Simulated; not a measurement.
The parent structure is MnPt3 in the Cu3Au type structure (space group Pm-3m, No. 221; a = 3.873 Å; ferromagnetic; relaxed with 0.1 eV smearing). Axes: x, y, z lie along the cube axes.

All numbers come from DFT with PBEsol, PAW potentials and a 420 eV plane-wave cutoff, no spin-orbit coupling.

For the base:

```
Property              Result
-------------------  -------
Pressure             0.0 GPa
Band gap                zero
Largest site moment  3.68 μB
```

One thing is altered: uniaxial strain ε_xx = −4.72 %, all other strain components held at zero, atoms relaxed at fixed cell.

Predict the new pressure, energy relative to the base, band gap and largest site moment.

The pressure (mean of the normal stresses, compression positive) goes from zero to 13.9 GPa; the energy grows by 39 meV/atom; the band gap remains zero; the largest site moment drops by 0.12 μB (3.68 μB → 3.56 μB).

The magnetic state is the one reached from the starting moments; the real material's order can differ, and small cells can't hold many antiferromagnetic ones. No phonon test of stability was made.
